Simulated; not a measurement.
AlP: element substitutions

Base system: AlP in the zinc blende structure (space group F-43m, No. 216; a = 5.471 Å).

Each row replaces one element on all its sites; cell and atoms are relaxed.

Computed with DFT with PBEsol, PAW potentials and a 420 eV plane-wave cutoff, no spin-orbit coupling.

```csv
variant,band gap,density
base,1.45 eV,2.35 g/cm³
Al → In,0.57 eV,4.77 g/cm³
Al → V,zero,3.59 g/cm³
P → Ru,zero,5.27 g/cm³
```

The magnetic state is the one reached from the starting moments; the real material's order can differ, and small cells can't hold many antiferromagnetic ones. No phonon test of stability was made. As relaxed here, VP and AlRu are hypothetical phases, not in the database extracts checked. Spin-polarised in the final run: VP; the other runs are not. An odd electron count without spin: AlRu. AlRu has a high density of states at the Fermi level and may be magnetic at this level.
